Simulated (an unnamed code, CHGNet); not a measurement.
For LaOF (P4/nmm, No. 129, 6 atoms in the cell; start mp-7100), the machine-learned potential CHGNet 0.3.0 (trained on PBE and PBE+U data) gives:

| Item | Result |
|---|---|
| lattice parameter a | 4.092 Å |
| c axis length | 5.855 Å |

What does PBEsol in the unnamed code (PAW) give for the same quantities?


- lattice constant a: 4.040 Å (shrinks by 1.3 %)
- lattice parameter c: 5.778 Å (drops by 1.3 %)

Changes are worked out from the printed values.

Unless a cell is named, each level is at its own relaxed cell (CHGNet 0.3.0 16.34, PBEsol 15.72 Å³/atom).

Caveats: the relaxation could not lower the start's symmetry, so the cell can be a saddle point above a distorted one (CHGNet 0.3.0, PBEsol). The unnamed code's density-functional and Hartree–Fock values are scalar-relativistic unless marked +SOC, with PAW data made under PBE.

A start named mp-… is a Materials Project structure, which need not be a measured phase.

The unnamed code is a first-principles code.
